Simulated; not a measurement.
L1₀ (CuAu-type) FePd, treated with LDA (plane waves, PAW).

Settings: plane-wave cutoff 520 eV, 20×20×16 k mesh (along the axes of the cell as run), Fermi–Dirac smearing 0.05 eV, spin-polarised with parallel moments, scalar-relativistic PAW data made under PBE.

Equation-of-state points:

```tsv
V (Å³/atom)	E − E_lowest (meV/atom)	P (GPa)
12.239	15.16	9.89
12.494	3.65	4.67
12.749	0.00	0.00
13.004	3.37	-4.16
13.259	12.98	-7.84
```

Q: Estimate the bulk modulus from the pressures at 12.494 and 13.004 Å³/atom, and compare it with a fit to all energies.

A: B = −V dP/dV. Between V = 12.494 and 13.004 Å³/atom, dP/dV = (-4.16 − (4.67))/(13.004 − 12.494) = -17.3 GPa per Å³/atom; at the midpoint 12.749 Å³/atom this gives B ≈ 221 GPa. The third-order Birch–Murnaghan fit gives V0 = 12.749 Å³/atom, B0 = 220 GPa, B′ = 4.8, which lies within 1 % of that estimate.

Shape and atoms are relaxed at each volume.

Cost on a shared machine: roughly 14 core-minutes.

The program is an electronic-structure code.
